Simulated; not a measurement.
# Sensitivity of a calculation on MgSe (F-43m, 2 atoms in the cell) to its settings

```xyz
2
Lattice="0.0000 2.9689 2.9689 2.9689 0.0000 2.9689 2.9689 2.9689 0.0000" Properties=species:S:1:pos:R:3 pbc="T T T"
Mg     0.0000     0.0000     0.0000
Se     1.4845     1.4845     1.4845
```

Base run A: HSE06, default PAW files made with PBE, self-consistent single point.

Its settings: basis.ecutwfc = 30.9 Ry; kpoints.mp_grid.grid = 7 7 7; hamiltonian.xc = hse06; hamiltonian.pseudopotentials = {kind: paw} (the program's default PAW files); scf.occupations.method = fixed.

The starting cell comes from a database of computed structures (which also holds hypothetical and non-ambient phases and stackings), without a prior relaxation at this level. The program's pressure includes its estimate of the finite-basis (Pulay) stress.

ΔF is the free energy per atom less that of run A. A dash stands where there is no value to compare (another energy zero or no entropy term, no result, no spin, no clean gap, or a mesh too coarse for one). Total energies depend on the potentials, the functional and any Hubbard or dispersion term, so they are compared only between runs that share all of them.

Runs:
- B: hamiltonian.xc: hse06 → pbesol [PBEsol]
- C: hamiltonian.xc: hse06 → pbe0 [PBE0]
- D: kpoints.mp_grid.grid: 7 7 7 → 4 4 4
- E: kpoints.mp_grid.grid: 7 7 7 → 5 5 5
- F: scf.convergence.dr2_threshold: default (1e-07 eV) → 0.001 eV
- G: scf.exx.singularity: default → gygi_baldereschi
- H: scf.mixing.algorithm: default (the program chose MSR1) → broyden
- I: scf.eigensolver.kind: default (the program chose davidson) → davidson

```json
[
 {"run": "A", "ΔF (meV/atom)": "0.00", "pressure (GPa)": "0.40", "gap on the mesh (eV)": "3.642", "k-points": "20"},
 {"run": "B", "ΔF (meV/atom)": "–", "pressure (GPa)": "-0.02", "gap on the mesh (eV)": "2.517", "k-points": "20"},
 {"run": "C", "ΔF (meV/atom)": "–", "pressure (GPa)": "0.36", "gap on the mesh (eV)": "4.289", "k-points": "20"},
 {"run": "D", "ΔF (meV/atom)": "8.8", "pressure (GPa)": "0.50", "gap on the mesh (eV)": "3.651", "k-points": "8"},
 {"run": "E", "ΔF (meV/atom)": "1.62", "pressure (GPa)": "0.42", "gap on the mesh (eV)": "3.644", "k-points": "10"},
 {"run": "F", "ΔF (meV/atom)": "0.00", "pressure (GPa)": "0.39", "gap on the mesh (eV)": "3.642", "k-points": "20"},
 {"run": "G", "ΔF (meV/atom)": "–", "pressure (GPa)": "0.39", "gap on the mesh (eV)": "3.641", "k-points": "20"},
 {"run": "H", "ΔF (meV/atom)": "0.00", "pressure (GPa)": "0.39", "gap on the mesh (eV)": "3.642", "k-points": "20"},
 {"run": "I", "ΔF (meV/atom)": "0.00", "pressure (GPa)": "0.40", "gap on the mesh (eV)": "3.642", "k-points": "20"}
]
```

Run E against A: The free energy rises by 1.6 meV/atom, the pressure hardly changes (0.40 to 0.42 GPa) and the gap on the mesh moves little (3.642 to 3.644 eV).

Run I against A: The free energy hardly moves (within 1 meV/atom), the pressure stays at 0.40 GPa and the gap on the mesh stays at 3.642 eV.

Left out of this page: 1 run of the series stopped by limits of time or memory.

Keys are those of the program.
